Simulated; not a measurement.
Take Mg2Sn (space group Fm-3m, No. 225; a = 6.8161 Å) as the base. Axes: x, y, z lie along the cube axes.

The values are results of PBE (plane waves to 420 eV, PAW, without spin-orbit coupling), not measurements.

Strains are applied to the cell and any free atomic positions relax; under biaxial strain the out-of-plane vector relaxes too.

One change was made to it. Results:

```json
[
 {"quantity": "pressure (mean of the normal stresses, compression positive)", "base": "0.0 GPa", "after": "1.1 GPa"},
 {"quantity": "energy relative to the base (free energy F)", "base": "0 meV/atom", "after": "+3.8 meV/atom"},
 {"quantity": "shortest interatomic distance", "base": "2.951 Å", "after": "2.927 Å"},
 {"quantity": "band gap", "base": "zero", "after": "zero"}
]
```

### Question
Name the change that was made.
A) biaxial strain +2.11 %, plane normal [111], relaxed out of plane
B) uniaxial strain ε_xx = −2.52 %
C) isotropic strain −2.67 %
D) isotropic strain +0.59 %
E) uniaxial strain ε_xx = +1.58 %

### Answer
B, uniaxial strain ε_xx = −2.52 %. For comparison, the energy relative to the base in the other runs: biaxial strain +2.11 %, plane normal [111], relaxed out of plane gives +6.2 meV/atom; isotropic strain +0.59 % gives +1.0 meV/atom; uniaxial strain ε_xx = +1.58 % gives +1.4 meV/atom; isotropic strain −2.67 % gives +23 meV/atom.

Stability against distortions was not tested.

The program is a first-principles code.
